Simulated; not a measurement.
A stack in vacuum: PtTe2 (1×1) on InS (1×1), started at parallel, no shift (PtTe2 octahedral (1T); facing Te atop S, which symmetry holds and which is mostly a maximum against sliding; InS a predicted or substrate-bound sheet, here free; layers strained to one cell).

Computed with PBE+D3(BJ) (plane waves to 420 eV, PAW). Spin–orbit coupling is left out; with elements this heavy it can move edges by tenths of an eV. Its k-point mesh 12×12×1, Fermi–Dirac width 0.05 eV. A dipole correction is on.

### Question
Predict its spacing, binding and band alignment.

### Answer
The gap between facing atomic planes comes out as 3.72 Å. The step of the vacuum level across the stack (top less bottom) is -0.21 eV. The in-plane strain of PtTe2 against the same sheet relaxed alone comes out as -2.5 %. The interaction energy of the frozen layers is -15.0 meV/Å², the interaction energy without the D3 term at this geometry comes out as +2.5 meV/Å² and the work functions of the lower and upper faces is 4.52 and 4.31 eV. The electron and hole barriers of InS, by shifting the isolated sheet's edges rigidly with the potential inside it is -0.06 and 1.92 eV and the work function of the free PtTe2 face is 4.26 eV. The electron barrier by the Schottky–Mott rule, from the layers frozen as in the stack is -0.30 eV. PtTe2 is no metal here: on this mesh the frozen layer alone has a gap of 0.31 eV and the stack one of 0.12 eV. The work functions and barriers are thus counted from a Fermi level that the smearing places inside a gap, and they aren't barriers at a metal contact. As the stack stays gapped, the negative electron barriers don't mean that electrons spill into InS.
